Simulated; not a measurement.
Input and output of a self-consistent single point for FeGe (P6mm, 6 atoms in the cell) (unnamed code).

Method of the run: LDA (PW92), default PAW files made with PBE (plane waves; the unnamed code).

```
CELL_PARAMETERS angstrom
      4.97261     0.00000     0.00000
     -2.48631     4.30641     0.00000
      0.00000     0.00000     4.09518
ATOMIC_POSITIONS crystal
  Fe 0.50000 0.00000 0.00000
  Fe 0.50000 0.50000 0.00000
  Fe 0.00000 0.50000 0.00000
  Ge 0.00000 0.00000 0.01221
  Ge 0.33333 0.66667 0.50000
  Ge 0.66667 0.33333 0.50000
```
Moments meant for the start (each program seeds them in its own way; μB, in the order of the atoms Fe Fe Fe Ge Ge Ge): 4.0 4.0 4.0 0.0 0.0 0.0.

Reference input (self-consistent single point, DFT, LDA (PW92), plane waves, default PAW files made with PBE): basis.ecutwfc = 420 eV; kpoints.mp_grid.grid = 5 5 5; hamiltonian.xc = lda; hamiltonian.pseudopotentials = {kind: paw} (the program's default PAW files); magnetization.spin_polarized = true; scf.occupations.method = fermi_dirac; scf.occupations.width = 0.1 eV. This run's input differs from it in these lines:

Unnamed-code input:
```diff
@@ -16,3 +16,3 @@
   mp_grid:
-    grid: [5, 5, 5]
+    grid: [8, 8, 8]
 hamiltonian:
@@ -25,4 +25,4 @@
   occupations:
-    method: fermi_dirac
-    width: 0.1
+    method: gaussian
+    width: 0.01
 output:
```

Output (repeated stretches shortened):

```
SCF iter   1: F=—  HF=-25909.023578 eV  |F-HF|=—  |Δ(HF+E_count)|=         —  Δρ=1.84e-1 (↑1.84e-1 ↓1.36e-1)  dr2=4.09e0  dr2_m=2.01e1  M=4.340 μB ∫|m|=5.027 μB  β_m=0.30  ethr=3.10e-3  ⟨swp⟩=6.0  Hψ=22111  notcnv=0  defer=5
Mixer restart at iter 1: flushing history
all-band conjugate gradients solve this SCF's bands
preconditioner: auto → Resta (q_TF=auto, 2.740 Å⁻¹)
   [... lines left out ...]
SCF iter  14: F=—  HF=-25908.037175 eV  |F-HF|=—  |Δ(HF+E_count)|=   4.12e-8  Δρ=3.02e-6 (↑2.76e-6 ↓3.02e-6)  dr2=2.67e-8  dr2_m=9.76e-10  M=3.920 μB ∫|m|=4.465 μB  β_m=0.99  ethr=1.07e-9  ⟨swp⟩=2.0  Hψ=7689  notcnv=0  defer=762
SCF iter  15: F=-25908.037175 eV  HF=-25908.037175 eV  |F-HF|=3.97e-9  |Δ(HF+E_count)|=   8.36e-9  Δρ=9.96e-7 (↑8.39e-7 ↓9.96e-7)  dr2=2.85e-9  dr2_m=1.88e-11  M=3.920 μB ∫|m|=4.465 μB  ethr=2.97e-11  ⟨swp⟩=8.4  Hψ=26553  notcnv=0
SCF 1 converged in 15 iterations: F = -25908.037175 eV  dr2 = 2.85e-9
Magnetization: 3.9201 μB (46.9600 up, 43.0400 down)
Absolute magnetization: 4.4664 μB (∫|ρ↑−ρ↓|, with the PAW one-centre terms)
Spin contamination: 0.0891 ħ² per cell (⟨S²⟩ above its minimum at these occupations)
Per-site moments (μB) at R_I (Å): [(1.3711071218492197, 1.0256013065493201), (1.3711071218492206, 1.0256013065493201), (1.3711071218492197, 1.0256013065493201), (-0.054125260037364446, 1.0258086554972938), (-0.04174018059121988, 1.031513940806797), [...]
Free energy (F): -25908.037175 eV
Internal energy: -25908.036902 eV  (E = F + TS)
E sigma→0 (E₀):  -25908.037039 eV
Entropy (-TS):   -0.000273 eV (-0.045 meV/atom)
Fermi energy:    14.179237 eV
--- Forces (eV/Å), atoms counted from 1 ---
  atom   1  Fe     0.00000000    -0.00000000     0.03074983
   [... lines left out ...]
  atom   6  Ge     0.00000000    -0.00000000     0.05676072
--- Stress (GPa, compression-positive) ---
      -12.557490      -0.000000      -0.000000
       -0.000000     -12.557490      -0.000000
       -0.000000       0.000000     -14.311656
  P = ⅓ Tr σ = -13.1422 GPa (-131.422 kbar)
  The stress holds the Pulay correction. Without it, at fixed plane waves, as pw.x and ABINIT print it: P = -13.2369 GPa
```

The run converged in 15 iterations. Against the reference run the free energy goes up by 16.3 meV/atom, the pressure goes from -13.33 to -13.14 GPa, the largest force goes from 0.212 to 0.206 eV/Å and the size of the net moment goes from 0.61 to 0.65 μB/atom. The smearing's entropy term (-TS) shrinks from -0.171 to -0.0003 eV per cell, which is more than the whole rise in free energy: the internal energy falls and offsets part of it. Mesh and smearing change together here, so the other shifts can't be put down to one of them.

The starting cell comes from a database of computed structures (which also holds hypothetical and non-ambient phases and stackings), without a prior relaxation at this level. Its lattice was rescaled by up to half a per cent. One atom was moved a little off its site on purpose. The run is ferromagnetic. Hexagonal FeGe is known as an antiferromagnet whose ferromagnetic Fe layers alternate along c, an order that this cell with one Fe layer can't hold. With a pressure of about -13 GPa the cell is away from its equilibrium volume at this level. The unnamed code's pressure includes its estimate of the finite-basis (Pulay) stress.

Cost on one core of a shared machine: roughly 80 s.
